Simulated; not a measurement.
The reference is IrO2 in the rutile structure (space group P4_2/mnm, No. 136; a = 4.488 Å, c = 3.161 Å). Axes: x, y, z lie along a, b, c of the conventional cell.

Computed with r2SCAN, no spin-orbit coupling.

For the base:

| Item | Value |
|---|---|
| Shortest interatomic distance | 1.958 Å |
| Pressure | 0.0 GPa |

Now apply this change: the cell is stretched by 0.79 % along z with no lateral relaxation, atoms relaxed at fixed cell.

Predict the new shortest interatomic distance.

The shortest interatomic distance grows by 0.004 Å, from 1.958 Å to 1.962 Å.

Predict the new pressure.

The pressure (mean of the normal stresses, compression positive) goes from zero to -2.8 GPa.

The cells carry an imposed strain or load. No phonon test of stability was made. No Hubbard U is applied, and correlation can decide whether such a compound is a metal. All final runs are without spin polarisation.
